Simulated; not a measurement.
Cost and result by functional for the adsorption energy of NH3 on the 1x1 (101) surface of anatase TiO2 (cut with top plane O), one in a 2x1 cell, started at the site 'top O', in the program (plane waves, PAW). Single points on the PBE structure, on one kind of machine; costs are rough ratios of the slab run's core time (references not counted) to the cheapest single point. r2SCAN's cost holds its higher cutoff (500 against 420 eV). Differences are taken against HSE06 for comparison alone: no measured value is at hand, so the table doesn't rank accuracy. HSE06 ran on a coarser k-mesh, which lowers its cost and may carry part of its shift.

Host crystal: anatase TiO2, with a band gap (PBE, scalar-relativistic without spin-orbit coupling).

Set-up: 40 atoms, 9.4 Å thick at the start under the adsorbate (thin: gaps and levels are the slab's own); mesh 3x4x1; 0.01 eV smearing; dipole correction on; 14 atoms held, the rest relaxed; no symmetry held; no spin, no spin-orbit, no U, no dispersion correction. At the end it is bonded to Ti. In PBE it is, or lies within 0.03 eV of, the lowest of the starts that converged. These notes are the PBE run's. Adsorption energies are against NH3(g). A negative adsorption energy means that the adsorbate is more stable on the surface than in its reference.

```
functional                     relative cost  adsorption energy (eV)  less HSE06 (eV)
-----------------------------  -------------  ----------------------  ---------------
RPBE                                       1                   -0.54             0.34
r2SCAN                                     2                   -1.01            -0.13
HSE06                                     30                   -0.88             0.00
PBE (the relaxed run's value)              –                   -0.79             0.09
```

The values span 0.47 eV, while the single points' costs differ by a factor of roughly 30. Differences are of unrounded values.

The program is a first-principles code.
